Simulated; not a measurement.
Start of a relaxation of (Si)7/(GaAs)7 zinc blende (110) superlattice on Si:

```
CELL_PARAMETERS angstrom
      3.86904     0.00000     0.00000
      0.00000     5.46735     0.00000
      0.00000     0.00000    28.26169
ATOMIC_POSITIONS crystal
  Si 0.00000 0.00000 0.00000
  Si 0.50000 0.25000 0.00000
  Si 0.50000 0.50000 0.06845
  Si 0.00000 0.75000 0.06845
  Si 0.00000 0.00000 0.13690
  Si 0.50000 0.25000 0.13690
  Si 0.50000 0.50000 0.20535
  Si 0.00000 0.75000 0.20535
  Si 0.00000 0.00000 0.27380
  Si 0.50000 0.25000 0.27380
  Si 0.50000 0.50000 0.34225
  Si 0.00000 0.75000 0.34225
  Si 0.00000 0.00000 0.41070
  Si 0.50000 0.25000 0.41070
  Ga 0.50000 0.50000 0.48213
  As 0.00000 0.75000 0.48213
  Ga 0.00000 0.00000 0.55654
  As 0.50000 0.25000 0.55654
  Ga 0.50000 0.50000 0.63094
  As 0.00000 0.75000 0.63094
  Ga 0.00000 0.00000 0.70535
  As 0.50000 0.25000 0.70535
  Ga 0.50000 0.50000 0.77976
  As 0.00000 0.75000 0.77976
  Ga 0.00000 0.00000 0.85416
  As 0.50000 0.25000 0.85416
  Ga 0.50000 0.50000 0.92857
  As 0.00000 0.75000 0.92857
```

Calculation: PBE (plane waves to 420 eV, PAW). Scalar-relativistic, without spin–orbit coupling. Its k-point mesh 8×6×1, Fermi–Dirac width 0.01 eV.

Held fixed: cell quantities a, b, angles; free forces relaxed under 0.02 eV/Å.

**Question.** What does it relax into, and how much energy is released?

**Answer.** The energy falls by 0.345 eV, and the end has space group Pmm2, which the start had and the run cannot lower.

```
CELL_PARAMETERS angstrom
      3.86904     0.00000     0.00000
      0.00000     5.46735     0.00000
      0.00000     0.00000    28.18613
ATOMIC_POSITIONS crystal
  Si 0.00000 0.99231 0.00063
  Si 0.50000 0.23695 0.99994
  Si 0.50000 0.48354 0.06854
  Si 0.00000 0.73204 0.06788
  Si 0.00000 0.98415 0.13654
  Si 0.50000 0.23387 0.13692
  Si 0.50000 0.48384 0.20535
  Si 0.00000 0.73383 0.20535
  Si 0.00000 0.98415 0.27416
  Si 0.50000 0.23387 0.27378
  Si 0.50000 0.48354 0.34217
  Si 0.00000 0.73204 0.34282
  Si 0.00000 0.99231 0.41007
  Si 0.50000 0.23695 0.41077
  Ga 0.50000 0.49388 0.48016
  As 0.00000 0.76491 0.48270
  Ga 0.00000 0.01315 0.55656
  As 0.50000 0.27672 0.55683
  Ga 0.50000 0.51160 0.63119
  As 0.00000 0.77481 0.63088
  Ga 0.00000 0.01170 0.70535
  As 0.50000 0.27473 0.70535
  Ga 0.50000 0.51160 0.77951
  As 0.00000 0.77481 0.77982
  Ga 0.00000 0.01315 0.85414
  As 0.50000 0.27672 0.85387
  Ga 0.50000 0.49388 0.93055
  As 0.00000 0.76491 0.92800
```
